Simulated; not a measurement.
```xyz
8
Lattice="2.4925 0.0000 0.0000 -1.2463 2.1586 0.0000 0.0000 0.0000 16.2016" Properties=species:S:1:pos:R:3 pbc="T T T"
Co     0.0000     0.0000     0.0000
Co     0.0000     2.8781     2.0236
Co     0.0000     1.4391     4.0586
Co     0.0000     0.0000     6.0840
Co     0.0000     1.4391     8.1008
Co     0.0000     0.0000    10.1176
Co     0.0000     1.4391    12.1430
Co     0.0000     2.8781    14.1780
```
Starting moments (μB, in the order of the record's atoms Co Co Co Co Co Co Co Co): 1.7 1.7 1.7 1.7 1.7 1.7 1.7 1.7.

Method: PBE (plane waves to 420 eV, PAW). Spin–orbit coupling is left out. Its k-point mesh 27×27×6, Fermi–Dirac width 0.1 eV.

Q: Which polytype is this, and how does it compare with the cubic form?

A: Co 8H (hcchhhcc), stacking ACBABABC, hexagonality 50 %, space group P-6m2 (a stacking that need not occur in nature; started ferromagnetic); -8 meV/atom against 3C, layer spacing over a = 0.8125 (ideal 0.8165).
